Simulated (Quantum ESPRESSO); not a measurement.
Worked example: self-consistent single point of Ni5O6 (C2/m, 11 atoms in the cell) in Quantum ESPRESSO.

Method: PBEsol+U, PSlibrary PAW (PBE) pseudopotentials (plane waves; Quantum ESPRESSO).

```
Ni5O6
1.0
    2.54088    -4.33732     0.00000
    2.54088     4.33732     0.00000
   -1.78150     0.00000     4.73175
Ni O
5 6
Direct
  0.00000   0.00000   0.00000
  0.66043   0.33957   0.00000
  0.33957   0.66043   0.00000
  0.83256   0.16744   0.50000
  0.16744   0.83256   0.50000
  0.95912   0.59094   0.76407
  0.04088   0.40906   0.23593
  0.40906   0.04088   0.23593
  0.59094   0.95912   0.76407
  0.24767   0.24767   0.77313
  0.75233   0.75233   0.22687
```
Moments meant for the start (each program seeds them in its own way; μB, in the order of the atoms Ni Ni Ni Ni Ni O O O O O O): 2.0 2.0 2.0 2.0 2.0 0.0 0.0 0.0 0.0 0.0 0.0.

Reference input (self-consistent single point, DFT, PBEsol+U, plane waves, PSlibrary PAW (PBE) pseudopotentials): ecutwfc = 55 Ry; ecutrho = 330 Ry; occupations = smearing; smearing = fd; degauss = 0.0036749 Ry; nspin = 2; input_dft = pbesol; potentials = {Ni: Ni.pbe-n-kjpaw_psl.1.0.0.UPF, O: O.pbe-n-kjpaw_psl.0.1.UPF}; K_POINTS = automatic 4 4 4 0 0 0; HUBBARD = ortho-atomic; U Ni-3d 6.2 eV; conv_thr = 1e-10 Ry; mixing_beta = 0.4. This run's input differs from it in these lines:

```diff
@@ -13,3 +13,3 @@
     ecutwfc = 55
-    ecutrho = 330
+    ecutrho = 110
     occupations = 'smearing'
```

The program printed (abridged):

```
     Self-consistent Calculation

     iteration #  1     ecut=    55.00 Ry     beta= 0.40

     =================== HUBBARD OCCUPATIONS ===================
     ------------------------ ATOM    1 ------------------------
     Tr[ns(  1)] (up, down, total) =   4.98403  3.14169  8.12572
     Atomic magnetic moment for atom   1 =   1.84235
     SPIN  1
     eigenvalues:
       0.996  0.997  0.997  0.997  0.998
     SPIN  2
     eigenvalues:
       0.318  0.332  0.775  0.803  0.913
   [... 4 blocks of this kind left out ...]

     Number of occupied Hubbard levels =   40.5076

     total energy              =   -1160.94242334 Ry
   [... lines left out ...]
     atom   1 (R=0.155)  charge=  7.2644  magn=  1.5945
     atom   2 (R=0.155)  charge=  7.2653  magn=  1.3559
     atom   3 (R=0.155)  charge=  7.2653  magn=  1.3559
     atom   4 (R=0.155)  charge=  7.2521  magn=  1.5970
     atom   5 (R=0.155)  charge=  7.2521  magn=  1.5970
     atom   6 (R=0.155)  charge=  5.2120  magn=  0.0169
     atom   7 (R=0.155)  charge=  5.2120  magn=  0.0169
     atom   8 (R=0.155)  charge=  5.2120  magn=  0.0169
     atom   9 (R=0.155)  charge=  5.2120  magn=  0.0169
     atom  10 (R=0.155)  charge=  5.2138  magn= -0.0483
     atom  11 (R=0.155)  charge=  5.2138  magn= -0.0483
     End of self-consistent calculation

     =================== HUBBARD OCCUPATIONS ===================
     ------------------------ ATOM    1 ------------------------
     Tr[ns(  1)] (up, down, total) =   4.94271  3.28123  8.22394
     Atomic magnetic moment for atom   1 =   1.66148
     SPIN  1
     eigenvalues:
       0.973  0.984  0.994  0.994  0.997
     SPIN  2
     eigenvalues:
       0.121  0.176  0.994  0.994  0.995

     Number of occupied Hubbard levels =   41.0230

     the Fermi energy is     9.3968 ev

!    total energy              =   -1161.89930474 Ry
     estimated scf accuracy    <          7.1E-11 Ry
     smearing contrib. (-TS)   =      -0.00194552 Ry
     internal energy E=F+TS    =   -1161.89735922 Ry

     Hubbard energy            =       0.44658564 Ry

   [... lines left out ...]
     total magnetization       =     8.00 Bohr mag/cell
     absolute magnetization    =     8.67 Bohr mag/cell
     Total force =     0.027265     Total SCF correction =     0.000009
   [... lines left out ...]

     negative rho (up, down):  0.000E+00 7.387E-05
          total   stress  (Ry/bohr**3)                   (kbar)     P=      111.86
   0.00072841   0.00000000   0.00005524          107.15        0.00        8.13
   0.00000000   0.00077760   0.00000000            0.00      114.39        0.00
   0.00005524  -0.00000000   0.00077515            8.13       -0.00      114.03

   JOB DONE.
```

The run converged in 29 iterations. Against the reference run the free energy drops by 53.7 meV/atom, the pressure goes from 5.71 to 11.19 GPa, the largest force goes from 0.380 to 0.303 eV/Å and the size of the net moment stays at 0.73 μB/atom. These shifts are numerical artefacts: an ecutrho below 4 × ecutwfc cuts off part of the charge density, and the program warns of it. The lower energy is thus no better one, and the pressure from this run shouldn't be used.

The starting cell comes from a database of computed structures (which also holds hypothetical and non-ambient phases and stackings), without a prior relaxation at this level. The magnetic order is the one reached from the typed start; others were not searched systematically. With U or open f shells several self-consistent states can exist.

Cost on one core of a shared machine: roughly 9 min.
